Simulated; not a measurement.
Checking a run of the unnamed code on Cs (Im-3m, 1 atom in the cell). The aim is a self-consistent single point with DFT, PBE, plane waves, PAW files.

The input file:

Unnamed-code input:
```yaml
crystal:
  lattice:
    - [-3.167258, 3.167258, 3.167258]
    - [3.167258, -3.167258, 3.167258]
    - [3.167258, 3.167258, -3.167258]
  atoms:
    - { symbol: Cs, position: [0.000000, 0.000000, 0.000000] }
basis:
  ecutrho_ratio: 1
kpoints:
  mp_grid: { grid: [6, 6, 6] }
hamiltonian:
  xc: pbe
  pseudopotentials: { paw: { folder: ./paw }, kind: paw }
scf:
  occupations: { method: cold, width: 0.272 }
output:
  forces: true
  eigenvalues: true
  stress: true
```

Log, with long lists cut:

```
WARN basis.ecutwfc = 420 eV, the default
WARN basis.ecutrho_ratio = 1 (ecutrho = 420 eV) is below the records' recommended cutoff
settings of this run that can trade accuracy for cost: basis.ecutrho_ratio < 4. Do not mix this run's numbers with those of runs without the same settings …
WARN dft: RAYON_NUM_THREADS=1 ignored (pool sized by the plan → 1); use --threads N
Pseudopotentials: kind: paw
Pseudopotential: Cs, paw, valence charge 9
Crystal: 1 atoms, lattice volume = 127.090 Å³
Basis set: ecut = 420 eV, 2491 PW (Γ), exchange–correlation on 60×60×60 points (8 copies of the dense FFT grid, shifted against one another)
Bands: 9, of which v1, the nominal top of the filled ones, is band 5 counted from 1 (4 counted from 0)
Symmetry: 48 space group operations
Space group: Im-3m (ITA 229), of the structure as read, at distance tolerance 5.0e-5 Å
k-points: 16 of 216
Initial density: superposition of atomic densities (chi_scale 0.1, normalization cell)
Initial wavefunctions: pseudopotential atomic-orbital guess
Eigensolver: davidson
Functional: x = pbe(κ = 0.804, μ = 0.2195149727645171), c = pbe(β = 0.06672455060314922)
SCF iter   1: F=—  HF=-5670.910830 eV  |F-HF|=—  |Δ(HF+E_count)|=         —  Δρ=5.05e-3  dr2=3.12e-2  ethr=3.10e-3  ⟨swp⟩=4.8  Hψ=994  notcnv=0
all-band conjugate gradients solve this SCF's bands
preconditioner: auto → Kerker (q_TF=auto, 1.755 Å⁻¹)
SCF iter   2: F=—  HF=-5670.912744 eV  |F-HF|=—  |Δ(HF+E_count)|=   1.91e-3  S|Δr|=    0.00e0  Δρ=2.92e-3  dr2=1.36e-2  ethr=3.47e-4  ⟨swp⟩=1.4  Hψ=290  notcnv=0
   [... lines left out ...]
SCF iter   5: F=—  HF=-5670.922844 eV  |F-HF|=—  |Δ(HF+E_count)|=   2.11e-5  S|Δr|=    0.00e0  Δρ=5.47e-5  dr2=4.79e-6  ethr=3.22e-7  ⟨swp⟩=2.0  Hψ=220  notcnv=0
SCF iter   6: F=—  HF=-5670.922857 eV  |F-HF|=—  |Δ(HF+E_count)|=   1.34e-5  S|Δr|=    0.00e0  Δρ=1.03e-5  dr2=2.28e-7  ethr=5.32e-8  ⟨swp⟩=2.0  Hψ=221  notcnv=0
SCF iter   7: F=-5670.922858 eV  HF=-5670.922858 eV  |F-HF|=4.46e-8  |Δ(HF+E_count)|=   7.20e-7  S|Δr|=    0.00e0  Δρ=2.79e-6  dr2=1.26e-8  ethr=1.11e-9  ⟨swp⟩=6.5  Hψ=892  notcnv=0
SCF 1 converged in 7 iterations: F = -5670.922858 eV  dr2 = 1.26e-8
Stability not checked (fill_not_monotonic)
Free energy (F): -5670.922858 eV
Internal energy: -5670.908526 eV  (E = F + TS)
E sigma→0 (E₀):  -5670.918081 eV
Entropy (-TS):   -0.014331 eV (-14.331 meV/atom)
Fermi energy:    1.873386 eV
--- Forces (eV/Å), atoms counted from 1 ---
  atom   1  Cs    -0.00000000     0.00000000    -0.00000000
--- Stress (GPa, compression-positive) ---
        0.000495      -0.000000      -0.000000
        0.000000       0.000495      -0.000000
        0.000000      -0.000000       0.000495
  P = ⅓ Tr σ = 0.0005 GPa (0.005 kbar)
  The stress holds the Pulay correction, which leaves out the density cutoff's part. Without it, at fixed plane waves, as pw.x and ABINIT print it …
settings of this run that can trade accuracy for cost: basis.ecutrho_ratio < 4. Do not mix this run's numbers with those of runs without the same settings …
```

Task: Is this run sound? If not, what is wrong?

Result: The run is not sound. The fault is a density cutoff or grid that is too coarse. The density and potential grid has to resolve products of orbitals and any augmentation charge. To fix it, restore the density cutoff. The run converged in 7 iterations without an error; against the sound input the free energy goes down by 22.5 meV/atom and the pressure goes from -0.14 to 0.00 GPa. The full log also holds (shortened here): “WARN basis.ecutrho_ratio = 1 (ecutrho = 420 eV) is below the records' recommended cutoff”. At a fixed set of plane waves, without the program's Pulay estimate, the pressure is -0.01 GPa against -0.14 GPa.

An input that runs soundly differs in these lines (not the only fix; some lines may just follow from the change or write a value another way):
```diff
-basis:
-  ecutrho_ratio: 1
```

With that input, the run converged in 7 iterations: free energy E − TS (on the zero of these files) -5670.9003 eV; Fermi level (on the code's own zero) 1.85 eV; pressure -0.14 GPa (DFT, PBE, plane waves, PAW files).

On the sound input: the starting cell comes from a database of computed structures (which also holds hypothetical and non-ambient phases and stackings), without a prior relaxation at this level. Its lattice was rescaled by a random factor within 2.5 % of one. The unnamed code's pressure includes its estimate of the finite-basis (Pulay) stress.
